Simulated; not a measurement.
A structure of TaS2 on TaS2 (TaS2 trigonal-prismatic (1H); facing atoms over hollows or bridges) off equilibrium:

```
CELL_PARAMETERS angstrom
      3.31285     0.00000     0.00000
     -1.65642     2.86901     0.00000
      0.00000     0.00000    27.58000
ATOMIC_POSITIONS crystal
  S  0.66667 0.33333 0.32632
  Ta 0.33333 0.66667 0.38325
  S  0.66667 0.33333 0.44017
  S  0.00000 0.33333 0.55983
  Ta 0.66667 0.66667 0.61675
  S  0.00000 0.33333 0.67368
```

Computed with PBE+D3(BJ) (plane waves to 420 eV, PAW). Spin–orbit coupling is left out; the runs are not spin-polarised. Its k-point mesh 15×15×1, Fermi–Dirac width 0.05 eV. A dipole correction is on.

Question: What forces act on the atoms (eV/Å, in the order given)?

Answer: 
```csv
atom,Fx,Fy,Fz
S1,0.000,-0.001,0.040
Ta2,-0.004,0.000,0.108
S3,-0.035,0.001,-0.064
S4,0.035,0.001,0.064
Ta5,0.004,0.000,-0.108
S6,0.000,-0.001,-0.040
```
